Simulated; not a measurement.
System: Hg (R-3m, No. 166, 1 atom in the cell), a hypothetical crystal stretched to several times the volume of real solid mercury and held at that volume. Its shape was free to relax, but the start already met the stress tolerance, so the cell did not change. Method: RPBE (plane waves, PAW).

Input:

Input:
```yaml
crystal:
  lattice:
    - [4.4217957099, -2.7794773737, 0.2276393171]
    - [4.4217957099, 2.7794773737, 0.2276393171]
    - [2.4485900867, 0.0, 4.618874107]
  atoms:
    - { symbol: Hg, position: [0.0, 0.0, 0.0] }
basis:
  ecutwfc: 520
  ecutrho_ratio: 4
  xc_grid: 2
kpoints:
  mp_grid: { grid: [20, 20, 20] }
hamiltonian:
  xc: rpbe
  dispersion: none
  pseudopotentials: { kind: paw }
scf:
  occupations: { method: fermi_dirac, width: 0.05 }
output:
  forces: false
  stress: true
  eigenvalues: true
relax:
  f_tol: 0.004
  escape_saddle: false
  max_steps: 80
  cell: { stress_tol: 0.02, fix: [volume] }
```

Output (set-up and result lines):

```
Relaxation: its limit of steps is 80 (relax.max_steps)
Crystal: 1 atoms, lattice volume = 110.436 Å³
Basis set: ecut = 520 eV, 2985 PW (Γ), exchange–correlation on 80×80×80 points (8 copies of the dense FFT grid, shifted against one another)
Bands: 14, of which v1, the nominal top of the filled ones, is band 10 counted from 1 (9 counted from 0)
Symmetry: 12 space group operations
Space group: R-3m (ITA 166), of the structure as read, at distance tolerance 4.8e-5 Å
k-points: 781 of 8000
Functional: x = rpbe, c = pbe(β = 0.06672455060314922)
SCF iter   1: F=—  HF=-13828.319501 eV  |F-HF|=—  |Δ(HF+E_count)|=         —  Δρ=8.66e-4  dr2=8.22e-4
SCF iter   2: F=—  HF=-13828.319417 eV  |F-HF|=—  |Δ(HF+E_count)|=   8.36e-5  Δρ=3.33e-4  dr2=4.65e-5
  ...
SCF 1 converged in 6 iterations: F = -13828.319391 eV  dr2 = 3.01e-11
Crystal: 1 atoms, lattice volume = 110.436 Å³
Initial density: handed on by an earlier stage of this run
SCF iter   2: F=—  HF=-13828.319391 eV  |F-HF|=—  |Δ(HF+E_count)|=   1.61e-8  Δρ=1.23e-7  dr2=7.40e-12
SCF iter   3: F=-13828.319391 eV  HF=-13828.319391 eV  |F-HF|=3.64e-12  |Δ(HF+E_count)|=  1.64e-11  Δρ=2.68e-8  dr2=4.14e-13
SCF 2 converged in 3 iterations: F = -13828.319391 eV  dr2 = 4.14e-13
SCF converged after 3 iterations
Free energy (F): -13828.319391 eV
Internal energy: -13828.319391 eV  (E = F + TS)
E sigma→0 (E₀):  -13828.319391 eV
Fermi energy:    -0.280761 eV
--- Forces (eV/Å), atoms counted from 1 ---
  atom   1  Hg    -0.00000000     0.00000000    -0.00000000
--- Stress (GPa, compression-positive) ---
       -0.000746       0.000000       0.005627
       -0.000000      -0.013269       0.000000
        0.005627       0.000000      -0.010740
  P = ⅓ Tr σ = -0.0083 GPa (-0.083 kbar)
```

The PAW data were made under PBE, with the frozen core regenerated under RPBE for this run.

Note: the relaxation could not lower the start's symmetry, so the cell can be a saddle point above a distorted one.

The program is a code for electronic structure.
